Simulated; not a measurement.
Model: Si(111) 1x1 surface, 6 top atoms, 3 bilayers, bottom bilayer H-capped and fixed, every top atom capped by H; cell 11.5 x 6.6 Å; two neighbouring H replaced by SH; about 7 Å thick over the host's atoms, 18 atoms held. The numbers are results of PBE-D3(BJ) (plane waves to 420 eV, PAW), not measurements. k mesh 1 x 2 x 1. Some slab states were started with spin and the others were run without it. Results hold for this slab, coverage and mesh. All energies are electronic energies at 0 K, without vibrations. Each state was relaxed from one prepared geometry.

End state of this step: TMB, started on one S-H group, takes the H of a neighbouring group and gives CH4. After relaxation the B(CH3)2 left behind is bound to one S only (not listed below) and does not bridge to S(46). Atoms near the product:

```
atom     x (Å)   y (Å)   z (Å)
------  ------  ------  ------
Si(0)   -0.028  -0.015   9.511
H(14)   -0.110  -0.047  11.007
H(44)   -3.849   0.020  11.004
H(45)   -1.898   3.365  11.003
S(46)   -5.784   3.175  11.649
H(49)   -1.471   0.917  12.650
B(a0)    1.901   2.814  12.938
C(a1)    1.812   3.446  14.378
H(a2)    0.918   3.052  14.891
H(a3)    2.671   3.111  14.984
H(a4)    1.770   4.541  14.412
C(a5)   -1.876   1.629  13.377
H(a6)   -1.260   2.535  13.378
H(a7)   -1.869   1.176  14.375
H(a8)   -2.903   1.892  13.098
C(a9)    2.106   1.281  12.739
H(a10)   3.176   1.060  12.901
H(a11)   1.555   0.696  13.491
H(a12)   1.850   0.895  11.747
```

**Question.** What energy does it take to move CH4 into the gas, one a cell, with the surface relaxed behind it, and what are its closest contacts before it leaves?

**Answer.** 0.18 eV. Its closest contacts to the rest of the cell: H(49)...H(14) 2.34 Å, H(a6)...H(45) 2.60 Å, H(a6)...H(a2) 2.70 Å.

Here TMB is trimethylboron.
